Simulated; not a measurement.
**SiCl3 on the (111) surface of silicon (2x1 π-bonded chains, buckling started the other way; a constructed slab, bottom: 2 H on 2 bottom sites), one in a cell of 52 Å², started at the site 'top Si'**

Calculation: PBE (plane waves to 420 eV, PAW).

Slab: 40 atoms, 12.2 Å thick at the start with caps and adatoms under the adsorbate (thin: gaps and levels are the slab's own); k 3x3x1, smearing 0.01 eV, dipole-corrected; 20 atoms held, the rest relaxed; no symmetry held; spin-polarised, ending with about 1.0 μB a cell; orders that need a larger cell were not tried, no spin-orbit, no U, no dispersion correction. At the end it is bonded to Si. In PBE this state lies 0.07 eV over the lowest of the starts that converged ('over Si at depth 1.3 Å #2').

```
Item                                                                                                                                                               Value
--------------------------------------------------------------------------------------  --------------------------------------------------------------------------------
adsorption energy against SiCl4(g) − ½ Cl2(g)                                                                                                              27.7 kcal/mol
change of the step from the bottom to the top vacuum level, against the clean slab                                                                               0.42 eV
energy released by relaxation                                                                                                                                    0.32 eV
height of the binding atom over the mean of the host atoms within 0.3 Å of the top one                                                                           2.301 Å
magnetic moment of the cell                                                                                                                                      1.00 μB
nearest host atoms of the binding atom                                                                                          Si at 2.36 Å, Si at 3.80 Å, Si at 3.80 Å
largest move of a host atom                                                                                                                                       0.19 Å
caution                                                                                 the clean host was not checked against rearrangement in a larger or rattled cell
note                                                                                                     in the relaxation the adsorbate left its starting site by 0.8 Å
cost                                                                                                                              about 30 core-minutes (a rough figure)
```

A negative adsorption energy means that the adsorbate is more stable on the surface than in its reference.
